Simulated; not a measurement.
Effect of 2 layers on As

The reference is As in the A7 type structure (space group R-3m, No. 166; a = 3.784 Å, c = 10.107 Å (hexagonal axes); layered).

The change: a free-standing slab of 2 layers (4 atoms, 2 a layer) is cut normal to the stacking axis, with 15 Å of vacuum and the in-plane cell relaxed.

Computed with PBE-D3(BJ) (PAW; 420 eV plane waves; no SOC), earlier PAW set. Settings: 10×10×1 k-points, 0.05 eV Fermi–Dirac smearing, for the changed cell.

The layer's space group (with vacuum) comes out as P-3m1 (No. 164) and the shortest interatomic distance shrinks by 0.0248 Å, from 2.535 Å to 2.511 Å. The band gap becomes 0.13 eV (base: zero) and the gap character amounts to indirect, K–Γ (80 % along) → Γ–M (77 % along). The excess energy per area of both faces (slab less bulk energy over the cell's area: twice a surface energy) is 0.78 J/m² (uncertain by up to 0.05 J/m²) and the thickness between the outermost nuclei comes out as 4.92 Å.

Final structure:

```xyz
4
Lattice="3.6718 0.0000 0.0000 1.8359 3.1799 0.0000 0.0000 0.0000 19.6553" Properties=species:S:1:pos:R:3 pbc="T T T"
As     3.6718     2.1199     7.3684
As     3.6718     0.0000     8.7134
As     5.5077     1.0600    10.9419
As     5.5077    -1.0600    12.2869
```

Slab and bulk use different k-meshes, which limits the precision of the excess energy. Whether these cells are dynamically stable was not tested. A zero or small gap of As can be the functional's error rather than a property of the material. k-point labels follow each cell's own Brillouin zone.
